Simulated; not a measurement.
# A computed series for NaI: response to strain

Start from NaI in the rock salt structure (space group Fm-3m, No. 225; a = 6.528 Å). Axes: x, y, z lie along the cube axes.

Strains are applied to the cell and any free atomic positions relax; under biaxial strain the out-of-plane vector relaxes too.

Method: PBE (plane waves to 420 eV, PAW, scalar-relativistic without spin-orbit coupling).

```json
[
 {"biaxial strain, plane normal [111], relaxed out of plane (%)": "0", "band gap (eV)": "3.58"},
 {"biaxial strain, plane normal [111], relaxed out of plane (%)": "0.42", "band gap (eV)": "?"},
 {"biaxial strain, plane normal [111], relaxed out of plane (%)": "0.83", "band gap (eV)": "3.51"},
 {"biaxial strain, plane normal [111], relaxed out of plane (%)": "1.25", "band gap (eV)": "3.48"},
 {"biaxial strain, plane normal [111], relaxed out of plane (%)": "1.67", "band gap (eV)": "3.44"},
 {"biaxial strain, plane normal [111], relaxed out of plane (%)": "2.08", "band gap (eV)": "3.41"},
 {"biaxial strain, plane normal [111], relaxed out of plane (%)": "2.5", "band gap (eV)": "3.38"}
]
```

Task: Fit E_g = E₀ + Dε (ε in %) to the rows shown and predict the withheld row.

Result: Least squares on the printed values gives E₀ = 3.58 eV, D = -80.6 meV per % of strain (largest residual 0.00 eV); this predicts 3.54 eV, and the run gives 3.54 eV, in agreement.

With I present, leaving out spin-orbit coupling can change the band edges. Stability against distortions was not tested.

The program is an electronic-structure code.
